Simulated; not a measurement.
The starting structures come from a database of crystals and need not be the phases stable at ambient conditions.

 Where the default PAW files enter, the runs use the earlier of the program's two default sets.

Consider the following.

```
CELL_PARAMETERS angstrom
      6.52097     0.00000     0.00000
     -3.26048     5.64732     0.00000
      3.26048     1.88244     5.32435
ATOMIC_POSITIONS crystal
  Cd 0.50000 0.75000 0.75000
  Cd 0.00000 0.00000 0.00000
  In 0.25000 0.37500 0.37500
  In 0.75000 0.37500 0.37500
  In 0.25000 0.87500 0.37500
  In 0.75000 0.37500 0.87500
  O  0.27650 0.13825 0.58525
  O  0.77650 0.61175 0.61175
  O  0.27650 0.13825 0.13825
  O  0.77650 0.16475 0.61175
  O  0.72350 0.13825 0.13825
  O  0.22350 0.61175 0.16475
  O  0.72350 0.58525 0.13825
  O  0.22350 0.61175 0.61175
```

Space group of this cell: Fd-3m, spinel. The cell is taken as given; by r2SCAN its mean pressure is -0.9 GPa.

Method: r2SCAN (plane waves, PAW).

The current runs along the normal of the first two printed vectors; no spin-orbit coupling. Scaled by the factor s: all lengths (ions clamped). The meshes follow the cell: 8×8×8 and 6×6 across at s = 0.98, 8×8×8 and 6×6 across at s = 1.00, 6×6×6 and 6×6 across at s = 1.02.

```
s     mean pressure (GPa)  band gap (eV)
----  -------------------  -------------
0.98                  9.6           1.80
1.00                 -0.9           1.54
1.02                 -8.7              ?
```

Task: Take the slope of the band gap against ln s from the two given rows, extrapolate to s = 1.02, and say what the run there gives.

Result: Slope = (1.80 − 1.54) / ln 0.98 = -12.9 eV. The line gives 1.54 + (-12.9) × ln 1.02 = 1.28 eV. The run gives 1.28 eV too, on the line to within rounding.
